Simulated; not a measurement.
O on the 1x1 (0001) surface of hcp Sc, one in a 1x1 cell, energies for each (9.5 Å²). Energies are against ½ O2(g), without zero-point or thermal terms; each row is named by its start.

Method: PBE (plane waves to 420 eV, PAW).

Set-up: 5 atoms, 7.6 Å thick at the start under the adsorbate (thin: gaps and levels are the slab's own); mesh 10x10x1; 0.1 eV smearing; dipole correction on; 2 atoms held, the rest relaxed; each run with such symmetry as its start has; spin where the adsorbate may keep a moment, no spin-orbit, no U, no dispersion correction.

A negative adsorption energy means that the adsorbate is more stable on the surface than in its reference. Starts that drift may end in the same place. Heights count from the host atoms within 0.3 Å of the top one.

```tsv
starting site	E_ads (eV)	height (Å)	nearest host atom (Å)	bonded to	Δ work function (eV)	lateral drift (Å)	moment (μB)
top Sc	(withheld)	1.65	Sc 1.65	Sc	5.90	0.0	0.5
hollow Sc-Sc-Sc	-6.03	0.61	Sc 2.01	3 Sc	0.08	0.0	–
hollow Sc-Sc-Sc over Sc at depth 2.5 Å	-6.25	0.58	Sc 2.00	3 Sc	-0.17	0.0	–
bridge Sc-Sc (span 3.3 Å)	-6.25	0.58	Sc 2.00	3 Sc	-0.19	1.0	–
```

What belongs in the gaps?


- top Sc, E_ads (eV): -1.93
